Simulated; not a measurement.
# How the lattice constant a of zinc-blende BaS (model structure) moves with the method

No measured value is used here.

| level (code) | value (Å) |
|---|---|
| LDA | 6.867 |
| PBE | 7.037 |
| PBEsol | 6.937 |
| PBE-D3(BJ) | 6.969 |
| PBE-D4 | 6.969 |
| rVV10 | 7.026 |
| r²SCAN | 7.040 |
| HSE06 | 7.018 |

The PBE-D4 relaxation began at the PBE-D3(BJ) cell and stopped there with a small pressure left (0.02 GPa), so the equality of these two values to the last digit is no result. HSE06 ran on a 6×6×6 k mesh, the other levels on 10×10×10. The program's density-functional and Hartree–Fock values are scalar-relativistic unless marked +SOC, with PAW data made under PBE.

A model structure was made by putting elements into a prototype or built by hand; it is no filed structure, need not be a known phase, and can be a saddle point held by its symmetry.

The program is a first-principles code.
